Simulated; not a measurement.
A computed series for MgS: response to strain

Take MgS in the rock salt structure (space group Fm-3m, No. 225; a = 5.230 Å) as the base. Axes: x, y, z lie along the cube axes.

Strains are applied to the cell and any free atomic positions relax; under biaxial strain the out-of-plane vector relaxes too; under stress the whole cell relaxes.

Calculations: Kohn–Sham DFT with the PBE functional, run with PAW and 420 eV plane waves, spin-orbit coupling left out.

```tsv
variant	gap character	space group	volume per atom
base	indirect, Γ → X	Fm-3m (No. 225)	17.88 Å³
biaxial strain −0.27 %, plane normal [110], relaxed out of plane	indirect, Γ → X	Immm (No. 71)	?
biaxial strain +1.18 %, plane normal [111], relaxed out of plane	indirect, Γ → F	R-3m (No. 166)	18.19 Å³
isotropic strain −2.62 %	indirect, Γ → X	Fm-3m (No. 225)	16.51 Å³
isotropic strain +0.81 %	indirect, Γ → X	Fm-3m (No. 225)	18.32 Å³
uniaxial strain ε_xx = +4.29 %	indirect, Γ → X	I4/mmm (No. 139)	18.65 Å³
uniaxial strain ε_zz = −3.88 %	indirect, Γ → M	I4/mmm (No. 139)	17.18 Å³
tensor shear ε_yz = +1.93 %	indirect, Γ → X	Immm (No. 71)	17.87 Å³
tensor shear ε_xz = −0.87 %	indirect, Γ → X	Immm (No. 71)	17.88 Å³
uniaxial stress, 5 GPa tension along x	indirect, Γ → X	I4/mmm (No. 139)	18.49 Å³
```

Some entries are withheld; estimate them.


- biaxial strain −0.27 %, plane normal [110], relaxed out of plane, volume per atom: 17.81 Å³

Beyond what the load breaks, stability against distortions was not tested. Labels are those of the standard path for the cell's own space group.
